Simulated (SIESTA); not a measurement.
SIESTA run on a defect of Cs (1 atoms in the cell): self-consistent single point.

Method of the run: GGA PBEsol, numerical atomic orbitals TZP, PseudoDojo PBEsol standard norm-conserving potentials (rewritten from UPF to PSML) in SIESTA.

The change in words: 2 x 1 x 1 supercell, one Cs atom taken out, nothing relaxed; kgrid.MonkhorstPack: 8 8 8 → 4 8 8. Reference geometry:
```
Cs
1.0
   -3.03475     3.03475     3.03475
    3.03475    -3.03475     3.03475
    3.03475     3.03475    -3.03475
Cs
1
Direct
  0.00000   0.00000   0.00000
```

Reference input (self-consistent single point, DFT, GGA PBEsol, numerical atomic orbitals TZP, PseudoDojo PBEsol standard norm-conserving potentials (rewritten from UPF to PSML)): XC.functional = GGA; XC.authors = PBEsol; potentials = PseudoDojo PBEsol standard; PAO.BasisSize = TZP; PAO.EnergyShift = 0.005 Ry; MeshCutoff = 300 Ry; kgrid.MonkhorstPack = 8 8 8; OccupationFunction = MP; OccupationMPOrder = 0; ElectronicTemperature = 0.1 eV; MaxSCFIterations = 150; SCF.Mixer.Method = Pulay. This run's input differs from it in these lines:

```diff
@@ -11,3 +11,3 @@
 %block LatticeVectors
-    -5.734846357    5.734846357    5.734846357
+   -11.469692713   11.469692713   11.469692713
      5.734846357   -5.734846357    5.734846357
@@ -17,3 +17,3 @@
 %block AtomicCoordinatesAndAtomicSpecies
-     0.000000000    0.000000000    0.000000000  1
+    -3.034750000    3.034750000    3.034750000  1
 %endblock AtomicCoordinatesAndAtomicSpecies
@@ -26,3 +26,3 @@
 %block kgrid.MonkhorstPack
-    8   0   0  0.0
+    4   0   0  0.0
     0   8   0  0.0
```

The program printed (abridged):

```
        iscf     Eharris(eV)        E_KS(eV)     FreeEng(eV)     dDmax    Ef(eV) dHmax(eV)
   scf:    1     -635.622684     -635.295246     -635.300774  0.497128 -2.073466  1.262255
   scf:    2     -635.315191     -635.305373     -635.310934  0.028031 -2.105381  0.937679
   scf:    3     -635.327548     -635.317591     -635.323248  0.080576 -2.194003  0.019652
   scf:    4     -635.317571     -635.317586     -635.323256  0.005989 -2.192296  0.037906
   scf:    5     -635.317620     -635.317604     -635.323272  0.003170 -2.186578  0.000555
   scf:    6     -635.317604     -635.317604     -635.323272  0.000138 -2.186731  0.000096
mix: Pulay -- inversion failed, > SVD [rank/size] 4 / 5
   scf:    7     -635.317604     -635.317604     -635.323272  0.000012 -2.186755  0.000049
mix: Pulay -- inversion failed, > SVD [rank/size] 4 / 6
   scf:    8     -635.317604     -635.317604     -635.323272  0.000001 -2.186753  0.000040
SCF Convergence by DM+H criterion
max |DM_out - DM_in|         :     0.0000012875
max |H_out - H_in|      (eV) :     0.0000401853
SCF cycle converged after 8 iterations

Using DM_out to compute the final energy and forces

siesta: E_KS(eV) =             -635.3176

siesta: E_KS - E_eggbox =      -635.3176

siesta: Atomic forces (eV/Ang):
     1    0.000000   -0.000000   -0.000000
   Tot    0.000000   -0.000000   -0.000000
   Max    0.000000
   Res    0.000000    sqrt( Sum f_i^2 / 3N )
   Max    0.000000    constrained

Stress tensor Voigt[x,y,z,yz,xz,xy] (kbar):        1.56        0.24        0.24        0.93        0.00        0.00
(Free)E + p*V (eV/cell)     -635.4181
Target enthalpy (eV/cell)     -635.3233

siesta: Program's energy decomposition (eV):
siesta: FreeEng =      -635.323272

siesta: Stress tensor (static) (eV/Ang**3):
siesta:     0.000975    0.000000    0.000000
siesta:     0.000000    0.000149    0.000580
siesta:     0.000000    0.000580    0.000149

siesta: Cell volume =        223.593280 Ang**3

siesta: Pressure (static):
siesta:                Solid            Molecule  Units
siesta:          -0.00000462         -0.00000462  Ry/Bohr**3
siesta:          -0.00042413         -0.00042413  eV/Ang**3
siesta:          -0.67953604         -0.67953604  kBar
```

The run converged in 8 iterations. Against the reference run the free energy goes up by 237 meV/atom. This is no vacancy formation energy: with one of two atoms taken out in every cell, every second (011) plane of the bcc crystal is empty, and what is left is a stack of separated Cs sheets. An isolated vacancy needs a far larger supercell.

The starting cell has typed, rounded lattice constants, without a prior relaxation at this level. Its lattice was rescaled by up to half a per cent. Values carry the incompleteness of an atom-centred basis.
